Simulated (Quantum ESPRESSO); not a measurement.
Output of a Quantum ESPRESSO run (abridged):

```
     G-vector sticks info
     --------------------
     sticks:   dense  smooth     PW     G-vecs:    dense   smooth      PW
     Sum        1495     745    223                38157    13539    2229

     bravais-lattice index     =            2
     lattice parameter (alat)  =      10.4006  a.u.
     unit-cell volume          =     281.2618 (a.u.)^3
     number of atoms/cell      =            1
     number of atomic types    =            1
     number of electrons       =        24.00
     number of Kohn-Sham states=           16
     kinetic-energy cutoff     =      50.0000  Ry
     charge density cutoff     =     400.0000  Ry
     scf convergence threshold =      1.0E-10
     mixing beta               =       0.7000
     number of iterations used =            8  plain     mixing
     Exchange-correlation= SLA PW PBX PBC
                           (   1   4   3   4   0   0   0)

     crystal axes: (cart. coord. in units of alat)
               a(1) = (  -0.500000   0.000000   0.500000 )
               a(2) = (   0.000000   0.500000   0.500000 )
               a(3) = (  -0.500000   0.500000   0.000000 )

     reciprocal axes: (cart. coord. in units 2 pi/alat)
               b(1) = ( -1.000000 -1.000000  1.000000 )
               b(2) = (  1.000000  1.000000  1.000000 )
               b(3) = ( -1.000000  1.000000 -1.000000 )

     ./Yb.GGA-PBE-paw-v1.0.UPF
     Pseudo is Projector augmented-wave + core cor, Zval = 24.0
     Shape of augmentation charge: BESSEL
     Using radial grid of 1117 points,  8 beta functions with:
     Q(r) pseudized with 0 coefficients

     atomic species   valence    mass     pseudopotential
     Yb               24.00   173.05400     Yb( 1.00)

     48 Sym. Ops., with inversion, found

   Cartesian axes

     site n.     atom                  positions (alat units)
         1        Yb     tau(   1) = (   0.0000000   0.0000000   0.0000000  )

     number of k points=    20  Fermi-Dirac smearing, width (Ry)=  0.0073
                       cart. coord. in units 2pi/alat
        k(    1) = (   0.0000000   0.0000000   0.0000000), wk =   0.0058309
        k(    2) = (  -0.1428571   0.1428571  -0.1428571), wk =   0.0466472
        k(    3) = (  -0.2857143   0.2857143  -0.2857143), wk =   0.0466472
   [... 17 lines left out ...]

     Dense  grid:    38157 G-vectors     FFT dimensions: (  48,  48,  48)

     Smooth grid:    13539 G-vectors     FFT dimensions: (  36,  36,  36)

     Initial potential from superposition of free atoms

     starting charge      23.9960, renormalised to      24.0000

     Self-consistent Calculation

     iteration #  1     ecut=    50.00 Ry     beta= 0.70
     Davidson diagonalization with overlap
     ethr =  1.00E-02,  avg # of iterations =  2.6

     total energy              =   -1010.69470179 Ry
     estimated scf accuracy    <       0.33479061 Ry

     iteration #  2     ecut=    50.00 Ry     beta= 0.70
     Davidson diagonalization with overlap
     ethr =  1.39E-03,  avg # of iterations = 10.7

     total energy              =   -1005.59877649 Ry
     estimated scf accuracy    <      53.81126966 Ry

     iteration #  3     ecut=    50.00 Ry     beta= 0.70
     Davidson diagonalization with overlap
     ethr =  1.39E-03,  avg # of iterations =  4.8

     total energy              =   -1011.13736112 Ry
     estimated scf accuracy    <       0.19819798 Ry

   [... 28 blocks of this kind left out ...]

     iteration # 32     ecut=    50.00 Ry     beta= 0.70
     Davidson diagonalization with overlap
     ethr =  7.82E-12,  avg # of iterations =  1.8

     total energy              =   -1011.10307856 Ry
     estimated scf accuracy    <          1.5E-09 Ry

     iteration # 33     ecut=    50.00 Ry     beta= 0.70
     Davidson diagonalization with overlap
     ethr =  6.40E-12,  avg # of iterations =  1.8

     End of self-consistent calculation

          k = 0.0000 0.0000 0.0000 (  1687 PWs)   bands (ev):

   -42.7420 -14.9325 -14.9325 -14.9325   4.6288   8.9330   9.0015   9.0015
     9.0015   9.0755   9.0755   9.0755  12.1070  12.1070  12.1070  13.8979

          k =-0.1429 0.1429-0.1429 (  1690 PWs)   bands (ev):

   -42.7406 -14.9701 -14.9378 -14.9378   5.0308   8.9384   8.9956   9.0099
     9.0099   9.0574   9.0574   9.0761  11.6077  12.2774  12.2774  13.7284

   [... 18 blocks of this kind left out ...]

     the Fermi energy is     9.5086 ev

!    total energy              =   -1011.10307856 Ry
     estimated scf accuracy    <          1.5E-11 Ry
     smearing contrib. (-TS)   =      -0.00787235 Ry
     internal energy E=F+TS    =   -1011.09520622 Ry

     The total energy is F=E-TS. E is the sum of the following terms:
     one-electron contribution =    -418.06277855 Ry
     hartree contribution      =     183.04683349 Ry
     xc contribution           =     -38.03801888 Ry
     ewald contribution        =    -253.91702704 Ry
     one-center paw contrib.   =    -484.12421522 Ry

     convergence has been achieved in  33 iterations

     Forces acting on atoms (cartesian axes, Ry/au):

     atom    1 type  1   force =     0.00000000    0.00000000    0.00000000

     Total force =     0.000000     Total SCF correction =     0.000000

          total   stress  (Ry/bohr**3)                   (kbar)     P=      -28.71
  -0.00019516   0.00000000   0.00000000          -28.71        0.00        0.00
   0.00000000  -0.00019516   0.00000000            0.00      -28.71        0.00
   0.00000000   0.00000000  -0.00019516            0.00        0.00      -28.71

   JOB DONE.
```

Task: Write an input that gives this output.

Result: Other spellings and defaults could give the same log, and not every line can be read from it. The input that was run (DFT, PBE, plane waves, SSSP 1.1.2 efficiency (PBE) pseudopotentials):

```fortran
&CONTROL
    calculation = 'scf'
    prefix = 'yb'
    outdir = './tmp'
    pseudo_dir = './'
    tprnfor = .true.
    tstress = .true.
/
&SYSTEM
    ibrav = 2
    A = 5.503742000
    nat = 1
    ntyp = 1
    ecutwfc = 50
    ecutrho = 400
    occupations = 'smearing'
    smearing = 'fd'
    degauss = 0.0073499
/
&ELECTRONS
    conv_thr = 1.0d-10
/
ATOMIC_SPECIES
Yb   173.0540  Yb.GGA-PBE-paw-v1.0.UPF
ATOMIC_POSITIONS {angstrom}
Yb    0.000000000    0.000000000    0.000000000
K_POINTS {automatic}
7 7 7  0 0 0
```

The starting cell comes from a database of computed structures (which also holds hypothetical and non-ambient phases and stackings), without a prior relaxation at this level. Its lattice was rescaled by a random factor within 2.5 % of one. Spin polarisation is off.
